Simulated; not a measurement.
# BeS under a change: biaxial strain +0.50 %, plane normal [001], relaxed out of plane

The reference is BeS in the zinc blende structure (space group F-43m, No. 216; a = 4.876 Å). Axes: x, y, z lie along the cube axes.

It is then changed as follows: tensile biaxial strain of 0.50 % in the plane normal to [001], as in epitaxy on a mismatched substrate; the out-of-plane cell vector and the atoms relax.

Method: PBE (PAW, without spin-orbit coupling). Γ-centred 12×12×12 mesh, Fermi–Dirac width 0.05 eV.

- Space group: I-4m2 (No. 119) (base F-43m (No. 216))
- Shortest interatomic distance: 2.116 Å (base 2.111 Å)
- Energy relative to the base (free energy F): +0.4 meV/atom
- Band gap: 3.08 eV (base 3.15 eV)
- Gap character: indirect, Γ → M
- Smallest direct gap: 5.58 eV (base 5.61 eV)
- Electron mass: 0.90 mₑ along k, 0.29 mₑ across (at X) (base 0.84 mₑ along k, 0.29 mₑ across (at X))
- Hole mass: 0.34 mₑ out of plane, 0.57 mₑ in plane (at Γ)
- Valence-band top at Γ (three highest levels, from the VBM): 0.00, -0.05, -0.05 eV (base 0.00, 0.00, 0.00 eV)
- Out-of-plane strain: -0.39 %
- Mean in-plane stress (compression positive): -0.8 GPa

Cost of the whole job for the changed cell (relaxation, final SCF and bands): around 14 core-seconds (rough).

Effective masses come from finite differences of ±0.01 Å⁻¹. Along k means along the line from Γ to the band edge. Stability against distortions was not tested. Labels are those of the standard path for the cell's own space group.
